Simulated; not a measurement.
Take PbSe in the rock salt structure (space group Fm-3m, No. 225; a = 6.2178 Å) as the base. Axes: x, y, z lie along the cube axes.

The values are results of DFT with PBE, PAW potentials and a 420 eV plane-wave cutoff, no SOC, not measurements.

Modification: the cell is compressed by 1.50 % along z with no lateral relaxation; the atoms relax in the strained cell.

Task: Predict the stress tensor and what it implies for the stiffness.

Result: Stress of the strained cell less that of the base (GPa, compression positive):
```
   0.19    0.00    0.00
   0.00    0.19    0.00
   0.00    0.00    1.91
```

Then −Δσ_ii/ε with ε = -0.0150 gives secant stiffness values (nonlinear terms included at this strain): C33 ≈ 127 GPa.

Stability against distortions was not tested.
